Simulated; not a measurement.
Model: C(111) 1x1 surface, 12 top atoms, 3 bilayers, bottom bilayer H-capped and fixed, every top atom capped by H; cell 7.5 x 8.7 Å; about 5 Å thick over the host's atoms, 36 atoms held. All values below come from PBE-D3(BJ) (plane waves to 420 eV, PAW). Sampling: 2x1x1 k points. Some slab states were started with spin and the others were run without it. Results hold for this slab, coverage and mesh. Energies are static: no zero-point or thermal part. Each state was relaxed from one prepared geometry.

One SiH3 a cell is brought to C(111):H. Relaxed result near the molecule:

```csv
atom,x (Å),y (Å),z (Å)
H(15),1.257,2.176,7.819
H(30),0.008,4.359,7.815
H(31),1.257,6.519,7.818
H(62),2.508,4.357,7.818
H(95),-1.256,6.529,7.819
Si(d0),0.809,4.920,10.271
H(d1),1.111,3.465,10.435
H(d2),1.612,5.732,11.238
H(d3),-0.653,5.165,10.476
```

Task: What is the adsorption energy against the free SiH3 and the slab before, and how much of it is dispersion?

Result: -0.24 eV (negative: bound); the D3 term gives -0.24 eV of it, the free SiH3 being spin-polarised. Its closest contacts to the rest of the cell: Si(d0)...H(30) 2.64 Å, H(d3)...H(30) 2.86 Å, H(d1)...H(15) 2.92 Å.
